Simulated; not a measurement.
# A computed series for GeI2: response to strain

Consider GeI2 in the CdI2 type structure (space group P-3m1, No. 164; a model cell).

```xyz
3
Lattice="4.2143 0.0000 0.0000 -2.1071 3.6497 0.0000 0.0000 0.0000 6.8444" Properties=species:S:1:pos:R:3 pbc="T T T"
Ge     0.0000     0.0000     0.0000
I      0.0000     2.4331     1.7540
I      2.1071     1.2166     5.0904
```

Cartesian axes are those of the cell as printed.

Strains are applied to the cell and any free atomic positions relax; under biaxial strain the out-of-plane vector relaxes too; under stress the whole cell relaxes.

The values are results of PBE-D3(BJ), no SOC, not measurements.

Notes on the quantities. energy relative to the base: free energy F; pressure: mean of the normal stresses, compression positive; band gap: an upper bound: an edge found on the path is not a true extremum; the base alone.

```json
[
 {"case": "base", "energy relative to the base": "0 meV/atom", "pressure": "0.0 kbar", "band gap": "1.91 eV", "shortest interatomic distance": "2.999 Å"},
 {"case": "biaxial strain +2.43 %, plane normal [001], relaxed out of plane", "energy relative to the base": "–", "pressure": "-6.9 kbar", "band gap": "1.83 eV", "shortest interatomic distance": "3.021 Å"},
 {"case": "biaxial strain +4.60 %, plane normal [001], relaxed out of plane", "energy relative to the base": "–", "pressure": "-12.0 kbar", "band gap": "1.63 eV", "shortest interatomic distance": "3.042 Å"},
 {"case": "isotropic strain +0.94 %", "energy relative to the base": "+1.4 meV/atom", "pressure": "-4.6 kbar", "band gap": "1.93 eV", "shortest interatomic distance": "3.012 Å"},
 {"case": "isotropic strain +1.94 %", "energy relative to the base": "+5.9 meV/atom", "pressure": "-8.5 kbar", "band gap": "1.94 eV", "shortest interatomic distance": "3.024 Å"},
 {"case": "isotropic strain +1.95 %", "energy relative to the base": "+6.0 meV/atom", "pressure": "-8.6 kbar", "band gap": "1.94 eV", "shortest interatomic distance": "3.024 Å"},
 {"case": "isotropic strain +2.90 %", "energy relative to the base": "+13 meV/atom", "pressure": "-11.7 kbar", "band gap": "1.95 eV", "shortest interatomic distance": "3.035 Å"},
 {"case": "tensor shear ε_xz = −0.77 %", "energy relative to the base": "+0.2 meV/atom", "pressure": "0.1 kbar", "band gap": "1.90 eV", "shortest interatomic distance": "2.997 Å"},
 {"case": "uniaxial stress, 5 GPa compression along z", "energy relative to the base": "+0.475 eV/atom", "pressure": "–", "band gap": "zero", "shortest interatomic distance": "3.100 Å"}
]
```

The mesh was chosen for an insulator and is coarse for the gapless case. Spin-orbit coupling, missing from the scalar runs, can matter with I. Beyond what the load breaks, stability against distortions was not tested. All final runs are without spin polarisation. Under uniaxial stress, 5 GPa compression along z the cell changed shape so far that it is another structure. The D3 term's C6 switches between coordination references near this geometry, which can add small steps to energies.
